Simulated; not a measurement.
Zr on the Al site + N vacancy in wurtzite AlN (the name describes the start): one set of geometries, relaxed with PBE, evaluated (PAW, plane waves to 420 eV, 500 eV under r2SCAN) with PBE, r2SCAN.

Cell and caveats: 96-site cell; 2×2×2 shifted k-points; start: the Al site; N 1.91 Å away, along c; charged states image-corrected; corrections reach 1.1 eV, so highly charged states may be off by several tenths; relaxed from one start, so a lower configuration may exist; flagged in the runs: a host whose relaxation on this sampling wasn't shown to rest, a strain field that reaches the edge of the cell.

```csv
quantity,PBE,r2SCAN
host gap (eV),4.03,4.67
ε(+2/+1) above the VBM (eV),1.86,2.06
ε(+1/0) above the VBM (eV),2.36,2.58
ε(0/−1) above the VBM (eV),3.37,3.84
largest moment on one atom at charge +1 (μB),0.15,0.16
"neutral formation energy against fcc Al, N2 molecule in a box, hcp Zr (eV)",6.16,6.67
largest moment on one atom at charge 0 (μB),0.32,0.33
largest moment on one atom at charge −1 (μB),0.17,0.19
```

PBE narrows the gap by 0.64 eV against r2SCAN, the highest level run, and puts the levels shown 0.30 eV lower above the valence-band maximum on average (from the rounded values).

The program is a first-principles code.
